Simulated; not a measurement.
**How far PBE and r2SCAN part for GaAs, 2 layers**

The parent structure is GaAs in the zinc blende structure (space group F-43m, No. 216; a = 5.746 Å). Axes: x, y, z lie along the cube axes.

(Cell as relaxed with PBE.)

Levels (PAW, earlier PAW set): PBE (420 eV, no spin-orbit coupling); r2SCAN (500 eV, no spin-orbit coupling).

Each level relaxes its own structure.

```csv
base,PBE,r2SCAN
volume per atom,23.71 Å³,22.73 Å³
lattice parameter a,5.746 Å,5.666 Å
band gap,0.16 eV,0.97 eV
```

Now apply this change: a free-standing slab of 2 layers (4 atoms, 2 a layer) is cut normal to [110], with 15 Å of vacuum and the in-plane cell held at bulk.

```json
[
 {"quantity": "shift of the gap caused by the change", "PBE": "+1.35 eV", "r2SCAN": "+0.94 eV"},
 {"quantity": "excess energy per area of both faces (slab less bulk energy over the cell's area: twice a surface energy)", "PBE": "0.87 J/m²", "r2SCAN": "1.13 J/m²"},
 {"quantity": "smallest direct gap", "PBE": "1.74 eV", "r2SCAN": "2.12 eV"},
 {"quantity": "shortest interatomic distance", "PBE": "2.425 Å", "r2SCAN": "2.387 Å"},
 {"quantity": "gap character", "PBE": "indirect, Γ → Γ–Z (83 % along)", "r2SCAN": "indirect, Γ → Γ–X (90 % along)"}
]
```

PBE's shift of the gap caused by the change lies 0.41 eV above r2SCAN's; PBE's excess energy per area of both faces lies 0.26 J/m² below r2SCAN's; PBE's smallest direct gap lies 0.38 eV below r2SCAN's; PBE's shortest interatomic distance lies 0.038 Å above r2SCAN's (1.6 %); they disagree on the gap character. Neither level is exact; r2SCAN is the comparison here, not a measurement.

Slab and bulk use different k-meshes, which limits the precision of the excess energy. Stability against distortions was not tested. A zero or small gap of GaAs can be the functional's error rather than a property of the material. k-point labels follow each cell's own Brillouin zone.
